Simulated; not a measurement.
A self-consistent single point of MgWBr₄O (C2, 7 atoms in the cell) with the unnamed code.

Method: PBEsol+U, PAW files made with PBE (plane waves; the unnamed code).

```xyz
7
Lattice="6.6936 -1.9663 0.0000 6.6936 1.9663 0.0000 -6.6910 0.0000 6.6944" Properties=species:S:1:pos:R:3 pbc="T T T"
Mg     3.3481     1.0572     3.3472
W      6.6936    -1.9052     0.0000
Br    -1.2797     0.2576     2.3447
Br     7.9759     0.2576     4.3498
Br     4.3518    -0.1134     5.4136
Br     2.3444    -0.1134     1.2808
O      6.6936     0.0623     0.0000
```
Moments meant for the start (each program seeds them in its own way; μB, in the order of the atoms Mg W Br Br Br Br O): 0.0 1.0 0.0 0.0 0.0 0.0 0.0.

Reference input (self-consistent single point, DFT, PBEsol+U, plane waves, PAW files made with PBE): kpoints.mp_grid.grid = 4 4 2; hamiltonian.xc = pbesol; hamiltonian.pseudopotentials = {kind: paw} (the program's default PAW files); hamiltonian.hubbard.sites = [{species: W, l: d, u_eff: 6.2}] eV; hamiltonian.hubbard.projectors = ortho-atomic; magnetization.spin_polarized = true; scf.occupations.method = gaussian; scf.occupations.width = 0.01 eV. This run's input differs from it in these lines:

Unnamed-code input:
```diff
@@ -14,3 +14,3 @@
 kpoints:
-  mp_grid: { grid: [4, 4, 2] }
+  mp_grid: { grid: [5, 5, 3] }
 hamiltonian:
```

Output, abridged:

```
SCF iter   1: F=—  HF=-23678.893307 eV  |F-HF|=—  |Δ(HF+E_count)|=         —  Δρ=4.39e-2 (↑4.39e-2 ↓3.16e-2)  dr2=4.19e1  dr2_m=2.43e-1  M=0.299 μB ∫|m|=0.852 μB  β_m=0.30  ethr=3.10e-3  ⟨swp⟩=7.8  Hψ=8799  notcnv=0
all-band conjugate gradients solve this SCF's bands
preconditioner: auto → Resta (q_TF=auto, 2.267 Å⁻¹)
spin=Collinear: Resta preconditioning applied to the charge; magnetization (m = ρ↑ − ρ↓) channel mixes plain (no charge-response kernel on spin).
   [... lines left out ...]
iter 20 did not close the SCF: its close was put off for a magnetic moment that had not settled (scf_convergence_deferred on its scf_iter line)
SCF iter  20: F=-23675.397162 eV  HF=-23675.397162 eV  |F-HF|=7.26e-8  |Δ(HF+E_count)|=   1.41e-7  Δρ=9.01e-6 (↑9.01e-6 ↓9.62e-7)  dr2=7.17e-8  dr2_m=3.30e-8  M=2.000 μB ∫|m|=2.991 μB  β_m=0.85  ethr=1.72e-10  ⟨swp⟩=12.9  Hψ=9241  notcnv=0
SCF iter  21: F=-23675.397162 eV  HF=-23675.397162 eV  |F-HF|=1.27e-9  |Δ(HF+E_count)|=   1.62e-7  Δρ=7.64e-7 (↑7.64e-7 ↓4.46e-7)  dr2=5.91e-9  dr2_m=1.84e-10  M=2.000 μB ∫|m|=2.991 μB  ethr=1.24e-10  ⟨swp⟩=2.0  Hψ=5483  notcnv=0
SCF 1 converged in 21 iterations: F = -23675.397162 eV  dr2 = 5.91e-9
Crystal: 7 atoms, lattice volume = 176.219 Å³
Initial density: read from a saved state, or passed on in memory by an earlier SCF of this step, an earlier step, the calling program or the single point that …
Starting moments: Σ|m| = 1 μB on 1 of 7 sites; this step starts from the density that it was given
Initial wavefunctions: those read from a saved state, or passed on in memory by an earlier step or the calling program
iter 1 solved again at ethr=1.02e-11 eV; its pass at ethr=1.72e-6 eV (dr2=5.91e-9 eV) is discarded
SCF iter   1: F=—  HF=-23675.397162 eV  |F-HF|=—  |Δ(HF+E_count)|=         —  Δρ=7.64e-7 (↑7.64e-7 ↓4.46e-7)  dr2=5.91e-9  dr2_m=1.85e-10  M=2.000 μB ∫|m|=2.991 μB  ethr=1.02e-11  ⟨swp⟩=1.0  Hψ=8752  notcnv=0
   [... lines left out ...]
preconditioner: auto → Resta (q_TF=auto, 2.267 Å⁻¹)
spin=Collinear: Resta preconditioning applied to the charge; magnetization (m = ρ↑ − ρ↓) channel mixes plain (no charge-response kernel on spin).
Crystal: 7 atoms, lattice volume = 176.219 Å³
preconditioner: auto → Resta (q_TF=auto, 2.267 Å⁻¹)
spin=Collinear: Resta preconditioning applied to the charge; magnetization (m = ρ↑ − ρ↓) channel mixes plain (no charge-response kernel on spin).
Absolute magnetization: 2.9891 μB (∫|ρ↑−ρ↓|, with the PAW one-centre terms)
Free energy (F): -23675.397162 eV
Fermi energy:    4.710607 eV
   [... lines left out ...]
--- Stress (GPa, compression-positive) ---
       -2.519224       0.000000      -0.002264
        0.000000      -3.543923      -0.000000
       -0.002263      -0.000000      -2.586186
  P = ⅓ Tr σ = -2.8831 GPa (-28.831 kbar)
  The stress holds the Pulay correction. Without it, at fixed plane waves, as pw.x and ABINIT print it: P = -2.9368 GPa
Occupation matrices written to occupation_matrices
```

The run converged in 29 iterations.  The full log also holds: “iter 20 did not close the SCF: its close was put off for a magnetic moment that had not settled (scf_convergence_deferred on its scf_iter line)”.

The starting cell comes from a database of computed structures (which also holds hypothetical and non-ambient phases and stackings), without a prior relaxation at this level. The magnetic order is the one reached from the typed start; others were not searched systematically. With U or open f shells several self-consistent states can exist. The unnamed code's pressure includes its estimate of the finite-basis (Pulay) stress.

These are the values that this program gave, and no reference: magnets with a U can end in a higher state.

Cost on one core of a shared machine: roughly 2 min.
